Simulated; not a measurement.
A 120-atom cell of Ge on the Ga site (broken-bond start) in beta Ga2O3, charge +1, off equilibrium (a step of a relaxation). Calculation: PBE, PAW (plane waves to 420 eV). 2×2×2 shifted k-points, no spin polarisation. The relaxation began from the geometry relaxed at the charge before, with small random moves. Other starts of this defect can end lower.

```
120
Lattice="12.455 0.000 0.002 0.000 9.250 0.000 -2.785 0.000 11.420" Properties=species:S:1:pos:R:3 pbc="T T T"
Ge    -0.009     0.011     4.559
Ga     1.513     1.541     1.754
Ga     3.340    -0.005     3.950
Ga     4.803     1.542     1.166
Ga     6.237     1.543     4.531
Ga     7.753     0.002     1.776
Ga     9.477     1.514     3.869
Ga    11.068    -0.026     1.174
O     -0.971     1.499     4.245
O      1.859    -0.004     0.631
O      1.301    -0.025     3.296
O      3.428     1.518     2.478
O      2.927     1.513     5.097
O      5.809     0.003     1.452
O      5.249     0.002     4.239
O      8.111     1.546     0.612
O      7.587     1.545     3.211
O      9.678     0.035     2.495
O      9.220     0.011     5.097
O     12.042     1.548     1.514
Ga    -1.383     0.002    10.240
Ga     0.155     1.537     7.521
Ga     1.910     0.002     9.611
Ga     3.437     1.543     6.878
Ga     4.851     1.546    10.233
Ga     6.373    -0.002     7.500
Ga     8.123     1.543     9.618
Ga     9.670    -0.028     6.891
O     -2.382     1.537     9.947
O      0.529    -0.002     6.266
O     -0.019    -0.003     8.896
O      2.055     1.529     8.184
O      1.545     1.535    10.785
O      4.425     0.002     7.165
O      3.847    -0.003     9.943
O      6.731     1.544     6.319
O      6.213     1.543     8.925
O      8.297     0.002     8.191
O      7.779    -0.001    10.792
O     10.639     1.543     7.135
Ga     0.012     3.082     4.552
Ga     1.535     4.629     1.773
Ga     3.297     3.087     3.916
Ga     4.814     4.630     1.169
Ga     6.234     4.622     4.525
Ga     7.752     3.089     1.780
Ga     9.527     4.627     3.899
Ga    11.046     3.089     1.157
O     -0.970     4.628     4.227
O      1.887     3.092     0.605
O      1.380     3.074     3.168
O      3.448     4.627     2.488
O      2.926     4.624     5.075
O      5.811     3.083     1.456
O      5.229     3.085     4.230
O      8.111     4.621     0.621
O      7.607     4.620     3.215
O      9.687     3.070     2.488
O      9.216     3.070     5.077
O     12.044     4.627     1.458
Ga    -1.388     3.087    10.236
Ga     0.145     4.627     7.495
Ga     1.906     3.083     9.630
Ga     3.424     4.630     6.877
Ga     4.847     4.630    10.239
Ga     6.373     3.082     7.489
Ga     8.130     4.630     9.617
Ga     9.656     3.087     6.877
O     -2.383     4.621     9.938
O      0.481     3.059     6.302
O     -0.016     3.091     8.925
O      2.062     4.624     8.198
O      1.550     4.622    10.795
O      4.426     3.086     7.160
O      3.844     3.080     9.951
O      6.733     4.621     6.317
O      6.208     4.624     8.918
O      8.292     3.078     8.191
O      7.783     3.080    10.783
O     10.667     4.624     7.162
Ga     0.035     6.184     4.558
Ga     1.520     7.649     1.750
Ga     3.297     6.169     3.908
Ga     4.807     7.715     1.158
Ga     6.234     7.700     4.532
Ga     7.755     6.162     1.785
Ga     9.516     7.709     3.912
Ga    11.047     6.168     1.165
O     -0.966     7.770     4.234
O      1.888     6.156     0.599
O      1.376     6.191     3.172
O      3.427     7.727     2.482
O      2.906     7.711     5.087
O      5.810     6.174     1.454
O      5.229     6.170     4.235
O      8.115     7.705     0.613
O      7.588     7.706     3.208
O      9.691     6.184     2.493
O      9.216     6.176     5.067
O     12.068     7.700     1.506
Ga    -1.390     6.167    10.229
Ga     0.111     7.687     7.553
Ga     1.906     6.162     9.622
Ga     3.436     7.708     6.879
Ga     4.849     7.705    10.240
Ga     6.378     6.168     7.497
Ga     8.132     7.709     9.621
Ga     9.655     6.164     6.878
O     -2.379     7.709     9.942
O      0.475     6.202     6.327
O     -0.020     6.162     8.919
O      2.057     7.717     8.176
O      1.540     7.716    10.787
O      4.426     6.165     7.160
O      3.849     6.173     9.949
O      6.724     7.708     6.326
O      6.210     7.704     8.920
O      8.301     6.168     8.190
O      7.787     6.169    10.787
O     10.662     7.714     7.193
```

### Question
Which atoms (counted from 1) feel the largest forces, and how much energy is released by the end of this relaxation?

### Answer

```
atom     Fx     Fy     Fz  size (eV/Å)
----  -----  -----  -----  -----------
Ga41   0.36   0.31  -1.00         1.11
Ga81   0.16  -0.48  -0.77         0.92
Ga28  -0.44   0.75   0.12         0.87
O51   -0.41  -0.01   0.73         0.84
```
Relaxation lowers the energy by 0.28 eV.
